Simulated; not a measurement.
Band offset of BeTe/ZnSe (110) on ZnSe by the potential line-up, from a (110) superlattice of 7 layers of BeTe and 7 of ZnSe (both in the zinc blende type), in-plane lattice that of ZnSe; the cell holds Be7Te7Zn7Se7. Offsets are the edge of ZnSe less that of BeTe.

Values marked by level come from PBE (plane waves to 420 eV, PAW); r2SCAN (plane waves to 500 eV, PAW); HSE06 (plane waves to 420 eV, PAW). Geometries and values that name no level are of the first. No spin–orbit coupling; with elements this heavy it can move edges by tenths of an eV. Its k-point mesh 6×4×1, Fermi–Dirac width 0.01 eV. HSE06 ran on meshes of its own (5×4×5); its edges and gaps are taken over the mesh and over extra points off it, mostly where PBE has its edges.

```tsv
quantity (eV)	BeTe	ZnSe
valence edge over the bulk's mean potential (HSE06)	0.431	0.737
conduction edge over the same (HSE06)	3.077	2.991
```

In the superlattice the mean electrostatic potential energy in ZnSe lies -1.109 eV against that in BeTe (PBE).

Q: Work out the offsets and the type of alignment.

A: Valence: 0.737 − (0.431) + (-1.109) = -0.80 eV. Conduction: 2.991 − (3.077) + (-1.109) = -1.19 eV. The junction is type II (staggered).
